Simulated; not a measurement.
Base system: GaN in the zinc blende structure (space group F-43m, No. 216; a = 4.549 Å). Axes: x, y, z lie along the cube axes.

All numbers come from PBE (plane waves to 420 eV, PAW, spin-orbit coupling left out).

Strains are applied to the cell and any free atomic positions relax.

One change was made to it. Results:

```json
[
 {"quantity": "energy relative to the base (free energy F)", "base": "0 meV/atom", "after": "+0.2 meV/atom"},
 {"quantity": "valence-band top at Γ (three highest levels, from the VBM)", "base": "0.00, 0.00, 0.00 eV", "after": "0.00, -0.02, -0.04 eV"},
 {"quantity": "band gap", "base": "1.54 eV", "after": "1.52 eV"}
]
```

**Question.** What was done to the base?
(A) tensor shear ε_xy = +0.29 %
(B) tensor shear ε_xy = +1.43 %
(C) tensor shear ε_xy = +1.71 %
(D) tensor shear ε_xy = +1.14 %
(E) tensor shear ε_xy = +2.00 %

**Answer.** A, tensor shear ε_xy = +0.29 %. For comparison, the band gap in the other runs: tensor shear ε_xy = +1.43 % gives 1.44 eV; tensor shear ε_xy = +2.00 % gives 1.38 eV; tensor shear ε_xy = +1.71 % gives 1.41 eV; tensor shear ε_xy = +1.14 % gives 1.46 eV.

No phonon test of stability was made. This is not the structure that GaN has at room temperature and ambient pressure.

The program is a code for electronic structure.
